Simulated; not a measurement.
How the smallest direct gap on the k points sampled of antifluorite Na2Te moves with the method

No measured value is used here.

```tsv
level (code)	value (eV)	cell (Å³/atom)
LDA	2.06	29.98
PBEsol+SOC	1.72	32.42
r²SCAN+rVV10	2.64	31.62
r²SCAN0	3.81	32.42
G0W0@r²SCAN	3.82	32.81
```

Computed values are for a static lattice. Spin–orbit coupling is included only where a level's name says +SOC; with heavier elements it mostly lowers gaps and can invert bands.  Values are at the level's own equilibrium cell; PBEsol+SOC at the measured cell; r²SCAN0 at the measured cell; G0W0@r²SCAN at a fixed cell, not relaxed at this level and not confirmed as the measured one. Cutoffs and k meshes differ between the levels. The program's density-functional and Hartree–Fock values are scalar-relativistic unless marked +SOC, with PAW data made under PBE.

The program is an electronic-structure code.
